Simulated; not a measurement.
Electronic density of states of amorphous Mg₁₅Al₃₀O₆₀, density 2.94 g/cm³, on a 2×2×2 Γ-centred mesh with a Gaussian width of 0.1 eV; energies count from the Fermi level, whose place inside the gap is arbitrary. Cell and mesh are small, so fine structure isn't converged. Computed with PBE, scalar-relativistic without spin-orbit coupling (plane waves to 420 eV, PAW). Sampling: a 2×2×2 Γ-centred mesh; Fermi-Dirac width 0.02 eV; no spin polarisation. At PBE the levels at the filled edge of the gap are localised (band-tail or defect states), and the nearest spread-out levels lie 3.8 eV apart at the zone centre.

It comes from a melt-quench run on a machine-learned potential (CHGNet), relaxed afterwards by DFT. O atoms were pushed apart under 1.9 Å during the dynamics, to hinder bonds among them. The hot cell started wider than the set density and was brought back towards it in steps. It is the lowest in DFT energy of 4 quenches. It is a model cell: composition and starting density were chosen by hand, and all elements were melted together. No dispersion term was used. A short ab initio anneal came between quench and relaxation. Its density started from a set value of 2.94 and ended at 2.94 g/cm³. The quench (nominally 160 K/ps over its main leg) was far faster than any real one, so the model tends to hold more defects than a real film. Values belong to this one cell and scatter from quench to quench. The volume was held where the preparation left it and the shape relaxed, at a PBE pressure of -1.9 GPa (tension). Stress components on the final sampling reach 1.9 GPa.

```json
[
 {"E - EF (eV)": "-12.00", "states/(eV atom)": "0.00"},
 {"E - EF (eV)": "-11.90", "states/(eV atom)": "0.00"},
 {"E - EF (eV)": "-11.80", "states/(eV atom)": "0.00"},
 {"E - EF (eV)": "-11.70", "states/(eV atom)": "0.00"},
 {"E - EF (eV)": "-11.60", "states/(eV atom)": "0.00"},
 {"E - EF (eV)": "-11.50", "states/(eV atom)": "0.00"},
 {"E - EF (eV)": "-11.40", "states/(eV atom)": "0.00"},
 {"E - EF (eV)": "-11.30", "states/(eV atom)": "0.00"},
 {"E - EF (eV)": "-11.20", "states/(eV atom)": "0.00"},
 {"E - EF (eV)": "-11.10", "states/(eV atom)": "0.00"},
 {"E - EF (eV)": "-11.00", "states/(eV atom)": "0.00"},
 {"E - EF (eV)": "-10.90", "states/(eV atom)": "0.00"},
 {"E - EF (eV)": "-10.80", "states/(eV atom)": "0.00"},
 {"E - EF (eV)": "-10.70", "states/(eV atom)": "0.00"},
 {"E - EF (eV)": "-10.60", "states/(eV atom)": "0.00"},
 {"E - EF (eV)": "-10.50", "states/(eV atom)": "0.00"},
 {"E - EF (eV)": "-10.40", "states/(eV atom)": "0.00"},
 {"E - EF (eV)": "-10.30", "states/(eV atom)": "0.00"},
 {"E - EF (eV)": "-10.20", "states/(eV atom)": "0.00"},
 {"E - EF (eV)": "-10.10", "states/(eV atom)": "0.00"},
 {"E - EF (eV)": "-10.00", "states/(eV atom)": "0.00"},
 {"E - EF (eV)": "-9.90", "states/(eV atom)": "0.00"},
 {"E - EF (eV)": "-9.80", "states/(eV atom)": "0.00"},
 {"E - EF (eV)": "-9.70", "states/(eV atom)": "0.00"},
 {"E - EF (eV)": "-9.60", "states/(eV atom)": "0.00"},
 {"E - EF (eV)": "-9.50", "states/(eV atom)": "0.00"},
 {"E - EF (eV)": "-9.40", "states/(eV atom)": "0.00"},
 {"E - EF (eV)": "-9.30", "states/(eV atom)": "0.00"},
 {"E - EF (eV)": "-9.20", "states/(eV atom)": "0.00"},
 {"E - EF (eV)": "-9.10", "states/(eV atom)": "0.00"},
 {"E - EF (eV)": "-9.00", "states/(eV atom)": "0.00"},
 {"E - EF (eV)": "-8.90", "states/(eV atom)": "0.00"},
 {"E - EF (eV)": "-8.80", "states/(eV atom)": "0.00"},
 {"E - EF (eV)": "-8.70", "states/(eV atom)": "0.00"},
 {"E - EF (eV)": "-8.60", "states/(eV atom)": "0.00"},
 {"E - EF (eV)": "-8.50", "states/(eV atom)": "0.00"},
 {"E - EF (eV)": "-8.40", "states/(eV atom)": "0.00"},
 {"E - EF (eV)": "-8.30", "states/(eV atom)": "0.00"},
 {"E - EF (eV)": "-8.20", "states/(eV atom)": "0.01"},
 {"E - EF (eV)": "-8.10", "states/(eV atom)": "0.07"},
 {"E - EF (eV)": "-8.00", "states/(eV atom)": "0.16"},
 {"E - EF (eV)": "-7.90", "states/(eV atom)": "0.21"},
 {"E - EF (eV)": "-7.80", "states/(eV atom)": "0.26"},
 {"E - EF (eV)": "-7.70", "states/(eV atom)": "0.23"},
 {"E - EF (eV)": "-7.60", "states/(eV atom)": "0.23"},
 {"E - EF (eV)": "-7.50", "states/(eV atom)": "0.30"},
 {"E - EF (eV)": "-7.40", "states/(eV atom)": "0.31"},
 {"E - EF (eV)": "-7.30", "states/(eV atom)": "0.30"},
 {"E - EF (eV)": "-7.20", "states/(eV atom)": "0.35"},
 {"E - EF (eV)": "-7.10", "states/(eV atom)": "0.37"},
 {"E - EF (eV)": "-7.00", "states/(eV atom)": "0.34"},
 {"E - EF (eV)": "-6.90", "states/(eV atom)": "0.34"},
 {"E - EF (eV)": "-6.80", "states/(eV atom)": "0.34"},
 {"E - EF (eV)": "-6.70", "states/(eV atom)": "0.30"},
 {"E - EF (eV)": "-6.60", "states/(eV atom)": "0.32"},
 {"E - EF (eV)": "-6.50", "states/(eV atom)": "0.40"},
 {"E - EF (eV)": "-6.40", "states/(eV atom)": "0.45"},
 {"E - EF (eV)": "-6.30", "states/(eV atom)": "0.46"},
 {"E - EF (eV)": "-6.20", "states/(eV atom)": "0.49"},
 {"E - EF (eV)": "-6.10", "states/(eV atom)": "0.52"},
 {"E - EF (eV)": "-6.00", "states/(eV atom)": "0.53"},
 {"E - EF (eV)": "-5.90", "states/(eV atom)": "0.54"},
 {"E - EF (eV)": "-5.80", "states/(eV atom)": "0.55"},
 {"E - EF (eV)": "-5.70", "states/(eV atom)": "0.52"},
 {"E - EF (eV)": "-5.60", "states/(eV atom)": "0.49"},
 {"E - EF (eV)": "-5.50", "states/(eV atom)": "0.53"},
 {"E - EF (eV)": "-5.40", "states/(eV atom)": "0.56"},
 {"E - EF (eV)": "-5.30", "states/(eV atom)": "0.59"},
 {"E - EF (eV)": "-5.20", "states/(eV atom)": "0.59"},
 {"E - EF (eV)": "-5.10", "states/(eV atom)": "0.58"},
 {"E - EF (eV)": "-5.00", "states/(eV atom)": "0.55"},
 {"E - EF (eV)": "-4.90", "states/(eV atom)": "0.57"},
 {"E - EF (eV)": "-4.80", "states/(eV atom)": "0.63"},
 {"E - EF (eV)": "-4.70", "states/(eV atom)": "0.66"},
 {"E - EF (eV)": "-4.60", "states/(eV atom)": "0.67"},
 {"E - EF (eV)": "-4.50", "states/(eV atom)": "0.69"},
 {"E - EF (eV)": "-4.40", "states/(eV atom)": "0.68"},
 {"E - EF (eV)": "-4.30", "states/(eV atom)": "0.68"},
 {"E - EF (eV)": "-4.20", "states/(eV atom)": "0.71"},
 {"E - EF (eV)": "-4.10", "states/(eV atom)": "0.75"},
 {"E - EF (eV)": "-4.00", "states/(eV atom)": "0.75"},
 {"E - EF (eV)": "-3.90", "states/(eV atom)": "0.71"},
 {"E - EF (eV)": "-3.80", "states/(eV atom)": "0.74"},
 {"E - EF (eV)": "-3.70", "states/(eV atom)": "0.80"},
 {"E - EF (eV)": "-3.60", "states/(eV atom)": "0.78"},
 {"E - EF (eV)": "-3.50", "states/(eV atom)": "0.81"},
 {"E - EF (eV)": "-3.40", "states/(eV atom)": "0.81"},
 {"E - EF (eV)": "-3.30", "states/(eV atom)": "0.77"},
 {"E - EF (eV)": "-3.20", "states/(eV atom)": "0.80"},
 {"E - EF (eV)": "-3.10", "states/(eV atom)": "0.82"},
 {"E - EF (eV)": "-3.00", "states/(eV atom)": "0.82"},
 {"E - EF (eV)": "-2.90", "states/(eV atom)": "0.82"},
 {"E - EF (eV)": "-2.80", "states/(eV atom)": "0.83"},
 {"E - EF (eV)": "-2.70", "states/(eV atom)": "0.83"},
 {"E - EF (eV)": "-2.60", "states/(eV atom)": "0.76"},
 {"E - EF (eV)": "-2.50", "states/(eV atom)": "0.72"},
 {"E - EF (eV)": "-2.40", "states/(eV atom)": "0.67"},
 {"E - EF (eV)": "-2.30", "states/(eV atom)": "0.50"},
 {"E - EF (eV)": "-2.20", "states/(eV atom)": "0.38"},
 {"E - EF (eV)": "-2.10", "states/(eV atom)": "0.38"},
 {"E - EF (eV)": "-2.00", "states/(eV atom)": "0.39"},
 {"E - EF (eV)": "-1.90", "states/(eV atom)": "0.19"},
 {"E - EF (eV)": "-1.80", "states/(eV atom)": "0.06"},
 {"E - EF (eV)": "-1.70", "states/(eV atom)": "0.14"},
 {"E - EF (eV)": "-1.60", "states/(eV atom)": "0.17"},
 {"E - EF (eV)": "-1.50", "states/(eV atom)": "0.05"},
 {"E - EF (eV)": "-1.40", "states/(eV atom)": "0.00"},
 {"E - EF (eV)": "-1.30", "states/(eV atom)": "0.00"},
 {"E - EF (eV)": "-1.20", "states/(eV atom)": "0.00"},
 {"E - EF (eV)": "-1.10", "states/(eV atom)": "0.00"},
 {"E - EF (eV)": "-1.00", "states/(eV atom)": "0.00"},
 {"E - EF (eV)": "-0.90", "states/(eV atom)": "0.00"},
 {"E - EF (eV)": "-0.80", "states/(eV atom)": "0.00"},
 {"E - EF (eV)": "-0.70", "states/(eV atom)": "0.00"},
 {"E - EF (eV)": "-0.60", "states/(eV atom)": "0.00"},
 {"E - EF (eV)": "-0.50", "states/(eV atom)": "0.00"},
 {"E - EF (eV)": "-0.40", "states/(eV atom)": "0.00"},
 {"E - EF (eV)": "-0.30", "states/(eV atom)": "0.00"},
 {"E - EF (eV)": "-0.20", "states/(eV atom)": "0.00"},
 {"E - EF (eV)": "-0.10", "states/(eV atom)": "0.00"},
 {"E - EF (eV)": "0.00", "states/(eV atom)": "0.00"},
 {"E - EF (eV)": "0.10", "states/(eV atom)": "0.00"},
 {"E - EF (eV)": "0.20", "states/(eV atom)": "0.00"},
 {"E - EF (eV)": "0.30", "states/(eV atom)": "0.00"},
 {"E - EF (eV)": "0.40", "states/(eV atom)": "0.00"},
 {"E - EF (eV)": "0.50", "states/(eV atom)": "0.00"},
 {"E - EF (eV)": "0.60", "states/(eV atom)": "0.00"},
 {"E - EF (eV)": "0.70", "states/(eV atom)": "0.00"},
 {"E - EF (eV)": "0.80", "states/(eV atom)": "0.00"},
 {"E - EF (eV)": "0.90", "states/(eV atom)": "0.00"},
 {"E - EF (eV)": "1.00", "states/(eV atom)": "0.00"},
 {"E - EF (eV)": "1.10", "states/(eV atom)": "0.00"},
 {"E - EF (eV)": "1.20", "states/(eV atom)": "0.00"},
 {"E - EF (eV)": "1.30", "states/(eV atom)": "0.00"},
 {"E - EF (eV)": "1.40", "states/(eV atom)": "0.00"},
 {"E - EF (eV)": "1.50", "states/(eV atom)": "0.01"},
 {"E - EF (eV)": "1.60", "states/(eV atom)": "0.01"},
 {"E - EF (eV)": "1.70", "states/(eV atom)": "0.00"},
 {"E - EF (eV)": "1.80", "states/(eV atom)": "0.00"},
 {"E - EF (eV)": "1.90", "states/(eV atom)": "0.00"},
 {"E - EF (eV)": "2.00", "states/(eV atom)": "0.00"},
 {"E - EF (eV)": "2.10", "states/(eV atom)": "0.02"},
 {"E - EF (eV)": "2.20", "states/(eV atom)": "0.03"},
 {"E - EF (eV)": "2.30", "states/(eV atom)": "0.03"},
 {"E - EF (eV)": "2.40", "states/(eV atom)": "0.03"},
 {"E - EF (eV)": "2.50", "states/(eV atom)": "0.04"},
 {"E - EF (eV)": "2.60", "states/(eV atom)": "0.04"},
 {"E - EF (eV)": "2.70", "states/(eV atom)": "0.04"},
 {"E - EF (eV)": "2.80", "states/(eV atom)": "0.04"},
 {"E - EF (eV)": "2.90", "states/(eV atom)": "0.07"},
 {"E - EF (eV)": "3.00", "states/(eV atom)": "0.06"},
 {"E - EF (eV)": "3.10", "states/(eV atom)": "0.04"},
 {"E - EF (eV)": "3.20", "states/(eV atom)": "0.04"},
 {"E - EF (eV)": "3.30", "states/(eV atom)": "0.03"},
 {"E - EF (eV)": "3.40", "states/(eV atom)": "0.05"},
 {"E - EF (eV)": "3.50", "states/(eV atom)": "0.07"},
 {"E - EF (eV)": "3.60", "states/(eV atom)": "0.07"},
 {"E - EF (eV)": "3.70", "states/(eV atom)": "0.08"},
 {"E - EF (eV)": "3.80", "states/(eV atom)": "0.09"},
 {"E - EF (eV)": "3.90", "states/(eV atom)": "0.11"},
 {"E - EF (eV)": "4.00", "states/(eV atom)": "0.13"},
 {"E - EF (eV)": "4.10", "states/(eV atom)": "0.14"},
 {"E - EF (eV)": "4.20", "states/(eV atom)": "0.18"},
 {"E - EF (eV)": "4.30", "states/(eV atom)": "0.14"},
 {"E - EF (eV)": "4.40", "states/(eV atom)": "0.12"},
 {"E - EF (eV)": "4.50", "states/(eV atom)": "0.15"},
 {"E - EF (eV)": "4.60", "states/(eV atom)": "0.16"},
 {"E - EF (eV)": "4.70", "states/(eV atom)": "0.14"},
 {"E - EF (eV)": "4.80", "states/(eV atom)": "0.18"},
 {"E - EF (eV)": "4.90", "states/(eV atom)": "0.22"},
 {"E - EF (eV)": "5.00", "states/(eV atom)": "0.24"},
 {"E - EF (eV)": "5.10", "states/(eV atom)": "0.25"},
 {"E - EF (eV)": "5.20", "states/(eV atom)": "0.26"},
 {"E - EF (eV)": "5.30", "states/(eV atom)": "0.29"},
 {"E - EF (eV)": "5.40", "states/(eV atom)": "0.28"},
 {"E - EF (eV)": "5.50", "states/(eV atom)": "0.27"},
 {"E - EF (eV)": "5.60", "states/(eV atom)": "0.29"},
 {"E - EF (eV)": "5.70", "states/(eV atom)": "0.33"},
 {"E - EF (eV)": "5.80", "states/(eV atom)": "0.31"},
 {"E - EF (eV)": "5.90", "states/(eV atom)": "0.32"},
 {"E - EF (eV)": "6.00", "states/(eV atom)": "0.34"},
 {"E - EF (eV)": "6.10", "states/(eV atom)": "0.40"},
 {"E - EF (eV)": "6.20", "states/(eV atom)": "0.40"},
 {"E - EF (eV)": "6.30", "states/(eV atom)": "0.36"},
 {"E - EF (eV)": "6.40", "states/(eV atom)": "0.35"},
 {"E - EF (eV)": "6.50", "states/(eV atom)": "0.37"},
 {"E - EF (eV)": "6.60", "states/(eV atom)": "0.39"},
 {"E - EF (eV)": "6.70", "states/(eV atom)": "0.36"}
]
```

The level gap on this mesh is 3.16 eV; the broadening fills part of it in the curve.
